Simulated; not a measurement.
The starting structures come from a database of crystals and need not be the phases stable at ambient conditions.

 Where the default PAW files enter, the runs use the earlier of the program's two default sets.

## Evanescent states of Cs$_{2}$SnF$_{6}$ (P-3m1, not sure to be the ambient phase, 9 atoms a cell, 19.1 Å³ an atom) along the normal of (100)

Calculation: r2SCAN (plane waves, PAW).

The gap is the functional's own, uncorrected, and κ follows it; spin-orbit coupling is left out.

Energies count from the valence-band top; κ is the least over a 6×6 mesh across the current.

| E (eV) | κ (1/Å) | where |
|---|---|---|
| 0.15 | 0.289 | Γ |
| 0.45 | 0.356 | Γ |
| 0.75 | 0.393 | Γ |
| 1.05 | 0.423 | Γ |
| 1.35 | 0.445 | Γ |
| 1.65 | ___ | Γ |
| 1.95 | ___ | Γ |
| 2.25 | ___ | Γ |
| 2.55 | ___ | Γ |
| 2.85 | ___ | Γ |
| 3.15 | ___ | Γ |
| 3.45 | ___ | Γ |
| 3.75 | ___ | Γ |
| 4.05 | ___ | Γ |
| 4.35 | ___ | Γ |
| 4.65 | ___ | Γ |
| 4.95 | ___ | Γ |
| 5.25 | 0.396 | Γ |
| 5.55 | 0.361 | Γ |
| 5.85 | 0.317 | Γ |
| 6.15 | 0.255 | Γ |
| 6.45 | 0.150 | Γ |

Task: Fill in the missing entries.

Result: 
- 1.65, κ (1/Å): 0.463
- 1.95, κ (1/Å): 0.476
- 2.25, κ (1/Å): 0.485
- 2.55, κ (1/Å): 0.491
- 2.85, κ (1/Å): 0.493
- 3.15, κ (1/Å): 0.493
- 3.45, κ (1/Å): 0.489
- 3.75, κ (1/Å): 0.483
- 4.05, κ (1/Å): 0.473
- 4.35, κ (1/Å): 0.461
- 4.65, κ (1/Å): 0.444
- 4.95, κ (1/Å): 0.422
